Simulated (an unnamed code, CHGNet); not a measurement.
Li2O (antifluorite), {111} plane, cut in the gap of 1.34 Å between Li and Li layers, slip along 1/2<110>

One fault in a tilted periodic cell of 18 layers (16.026 Å high, held); atoms relax along the normal alone, which with the held height raises the peaks somewhat. Slip vector 3.271 Å long. Levels: PBE (unnamed code, plane waves, PAW) and the machine-learned potential CHGNet 0.3.0.

No spin-orbit coupling.

```tsv
fraction of slip	CHGNet γ (mJ/m²)	PBE γ (mJ/m²)
0.000	0	0
0.083	98	[?]
0.167	361	571
0.250	705	1030
0.333	982	1350
0.417	1150	1530
0.500	1200	[?]
0.583	1150	1530
0.667	982	1350
0.750	705	1030
0.833	361	571
0.917	98	[?]
```

Q: Complete the blanks.

A: 
- 0.083, PBE γ (mJ/m²): 159
- 0.500, PBE γ (mJ/m²): 1590
- 0.917, PBE γ (mJ/m²): 159

At the PBE peak CHGNet gives 75 % of the PBE energy.
